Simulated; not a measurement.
Start from Ca in the fcc (Cu type) structure (space group Fm-3m, No. 225; a = 5.526 Å). Axes: x, y, z lie along the cube axes.

Level of theory: PBE, scalar-relativistic without spin-orbit coupling, earlier PAW set.

Perturbation: a free-standing slab of 7 layers (7 atoms, 1 a layer) is cut normal to [111], with 15 Å of vacuum and the in-plane cell held at bulk.

Q: What does the calculation give for the excess energy per area of both faces after the change?

A: The excess energy per area of both faces (slab less bulk energy over the cell's area: twice a surface energy) comes out as 0.9 J/m² (uncertain by up to 0.08 J/m²).

Q: What happens to the change of the spacing d23 from its bulk value of 3.191 Å?

A: The change of the spacing d23 from its bulk value of 3.191 Å amounts to +0.1 %.

Q: Estimate the effect on the change of the spacing d12 from its bulk value of 3.191 Å.

A: The change of the spacing d12 from its bulk value of 3.191 Å amounts to -2.5 %.

The excess energy carries the mismatch between the slab's and the bulk's meshes. Stability against distortions was not tested.
